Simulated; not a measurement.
## By hand: formation energy of PbC (zinc blende, F-43m) from the elements

Subject: the formation energy of PbC (zinc blende, F-43m) from the elements. Reaction: Pb (fcc) + C (graphite) → PbC (zinc blende). The sign is products less reactants. The value is per atom of the solid.

PbC (zinc blende, F-43m), 2 atoms in the cell; this is a structure built by hand that this text hasn't matched to a measured one. Conventional cell: a = b = c = 5.301 Å, α = β = γ = 90.00°.

The program with PAW potentials; structures come from PBE+D3(BJ) relaxations, nuclei static, no net charge. The program runs with its default PAW set. Other levels take these structures. The lattices are those relaxed with PBE+D3(BJ), so at other levels the solids can be strained, which adds to the spread. The r2SCAN runs included a D4 dispersion term, which is taken off here; the RPBE runs had none. The runs are scalar-relativistic, without spin-orbit coupling.

Total energies of the cells in eV, at zero smearing width. They compare only within one column; the weights balance every element.

```tsv
cell	atoms	weight	r2SCAN	RPBE
Pb (fcc)	1	−4	-11920.85511	-11921.63707
C (graphite)	4	−1	-1006.66207	-1008.87576
PbC (zinc blende)	2	+4	-12169.71529	-12170.93118
```

r2SCAN: − 4 × (-11920.85511) − (-1006.66207) + 4 × (-12169.71529) = 11.221 eV; dividing by 8 atoms gives 1.40 eV/atom.

RPBE: − 4 × (-11921.63707) − (-1008.87576) + 4 × (-12170.93118) = 11.699 eV; dividing by 8 atoms gives 1.46 eV/atom.

What follows from the r2SCAN value: A formula unit of PbC has 2 atoms, so it forms with 1.4027 × 2 = 2.805 eV, or 270.6 kJ/mol at 96.485 kJ/mol per eV.
